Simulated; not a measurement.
## A computed series for AlN: response to strain

Start from AlN in the wurtzite structure (space group P6_3mc, No. 186; a = 3.1302 Å, c = 5.0180 Å). Axes: x lies along a and z along c of the hexagonal cell.

Strains are applied to the cell and any free atomic positions relax.

Level of theory: PBE, spin-orbit coupling left out.

Notes on the quantities. energy relative to the base: free energy F.

```json
[
 {"change": "base", "energy relative to the base": "0 meV/atom", "volume per atom": "10.65 Å³", "band gap": "4.03 eV"},
 {"change": "tensor shear ε_xz = +2.00 %", "energy relative to the base": "+5.9 meV/atom", "volume per atom": "10.64 Å³", "band gap": "3.96 eV"},
 {"change": "tensor shear ε_xz = +0.33 %", "energy relative to the base": "+0.2 meV/atom", "volume per atom": "10.65 Å³", "band gap": "4.03 eV"},
 {"change": "tensor shear ε_xz = +0.67 %", "energy relative to the base": "+0.7 meV/atom", "volume per atom": "10.64 Å³", "band gap": "4.02 eV"},
 {"change": "tensor shear ε_xz = +1.00 %", "energy relative to the base": "+1.5 meV/atom", "volume per atom": "10.64 Å³", "band gap": "4.01 eV"},
 {"change": "tensor shear ε_xz = +1.33 %", "energy relative to the base": "+2.6 meV/atom", "volume per atom": "10.64 Å³", "band gap": "4.00 eV"},
 {"change": "tensor shear ε_xz = +1.67 %", "energy relative to the base": "+4.1 meV/atom", "volume per atom": "10.64 Å³", "band gap": "3.98 eV"}
]
```

Stability against distortions was not tested.
